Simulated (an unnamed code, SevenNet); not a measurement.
For 1T (CdI2-type) Ta2C, the machine-learned potential SevenNet-0 (trained on PBE and PBE+U data) gives:

- lattice constant a: 3.129 Å
- lattice parameter c: 4.963 Å

Task: What does r²SCAN+rVV10 (unnamed code, plane waves, PAW) give for the same quantities?

Result: 
- lattice constant a: 3.103 Å (falls by 0.8 %)
- lattice parameter c: 4.932 Å (drops by 0.6 %)

Changes are worked out from the printed values.

Unless a cell is named, each level is at its own relaxed cell (SevenNet-0 14.03, r²SCAN+rVV10 13.71 Å³/atom).

Levels without +SOC leave out spin–orbit coupling, which shifts energies and cells of such heavy elements.

The unnamed code's density-functional and Hartree–Fock values are scalar-relativistic unless marked +SOC, with PAW data made under PBE.
